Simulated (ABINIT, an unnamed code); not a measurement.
An ABINIT input for a self-consistent single point of KLaF4 (P4/mmm, 6 atoms in the cell) (DFT, LDA (PW92), plane waves, PAW (JTH v2.0 LDA PAW)):

```
# KLaF4, JTH v2.0 LDA PAW
pp_dirpath "./"
pseudos "K.LDA_PW-JTH.xml, La.LDA_PW-JTH.xml, F.LDA_PW-JTH.xml"
acell 3*1.0
rprim
         7.5199062205    0.0000000000    0.0000000000
         0.0000000000    7.5199062205    0.0000000000
         0.0000000000    0.0000000000   11.3599052948
natom 6
ntypat 3
znucl 19 57 9
typat 1 2 3 3 3 3
xcart
         0.0000000000    0.0000000000    0.0000000000
         3.7599531102    3.7599531102    5.6799526474
         3.7599531102    0.0000000000    8.1381225541
         3.7599531102    0.0000000000    3.2217827406
         0.0000000000    3.7599531102    8.1381225541
         0.0000000000    3.7599531102    3.2217827406
ecut 707 eV
pawecutdg 1415 eV
ixc 7
occopt 3
tsmear 0.01 eV
nband 31
kptopt 1
ngkpt 6 6 4
nshiftk 1
shiftk 0 0 0
nstep 50
tolvrs 1.0e-11
prtwf 0
prtden 0
enunit 2
```

Write the same calculation as an input for the unnamed code.

One input that does it (others would too):

Unnamed-code input:
```yaml
crystal:
  lattice:
    - [3.979363, 0.000000, 0.000000]
    - [0.000000, 3.979363, 0.000000]
    - [0.000000, 0.000000, 6.011403]
  atoms:
    - { symbol: K, position: [0.000000, 0.000000, 0.000000] }
    - { symbol: La, position: [0.500000, 0.500000, 0.500000] }
    - { symbol: F, position: [0.500000, 0.000000, 0.716390] }
    - { symbol: F, position: [0.500000, 0.000000, 0.283610] }
    - { symbol: F, position: [0.000000, 0.500000, 0.716390] }
    - { symbol: F, position: [0.000000, 0.500000, 0.283610] }
kpoints:
  mp_grid:
    grid: [6, 6, 4]
hamiltonian:
  xc: lda
  pseudopotentials:
    paw: { folder: ./paw }
    kind: paw
scf:
  occupations:
    method: fermi_dirac
    width: 0.01
output:
  forces: true
  eigenvalues: true
  stress: true
```

Basis settings and potentials, where a program has them, do not carry over. This input uses DFT, LDA (PW92), plane waves, PAW files made with PBE. LDA parametrisations can differ slightly between programs.

The starting cell comes from a database of computed structures (which also holds hypothetical and non-ambient phases and stackings), without a prior relaxation at this level. Its lattice was rescaled by a random factor within 2.5 % of one.
